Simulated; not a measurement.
# YN: Y on a N site (antisite), symmetric start

The reference is an 8-atom supercell of YN in the rock salt structure (space group Fm-3m, No. 225; a = 4.8957 Å) at its relaxed geometry.

The change: a neutral Y on a N site (antisite), symmetric start, atoms relaxed at fixed cell.

All numbers come from Kohn–Sham DFT with the r2SCAN functional, run with PAW and 500 eV plane waves, spin-orbit coupling left out, earlier PAW set. Settings: 5×5×5 k-points, 0.01 eV Fermi–Dirac smearing.

```json
[
 {"quantity": "pressure", "base": "0.0 GPa", "changed": "19.4 GPa", "shift": "+19.4 GPa"},
 {"quantity": "energy gained by relaxation", "base": "–", "changed": "0.00 eV", "shift": "–"},
 {"quantity": "largest displacement of a host atom from its site in the perfect cell", "base": "–", "changed": "0.00 Å", "shift": "–"},
 {"quantity": "mean distance from the defect site to its nearest host atoms", "base": "2.45 Å", "changed": "2.45 Å", "shift": "0.00 Å"}
]
```

Other magnetic orders, which the real material may have, were not ruled out. The cell is small, so the values are those of an ordered compound at a high defect concentration; dilute-limit values will differ. A case with no gap was solved on a k-mesh chosen for an insulator, which is coarse for it. The defect started on the symmetric site and kept its symmetry, so it may sit on a saddle. In this small cell symmetry fixes every atom in place, the nearest neighbours lying midway between the defect and its periodic images, so the zero displacements and relaxation energy are forced and don't show that the antisite leaves its surroundings undisturbed. Starting moments died away, wholly or in part, for Y on a N site (antisite); another magnetic solution may exist. The defect cell is spin-polarised and ends with 0.0 μB.
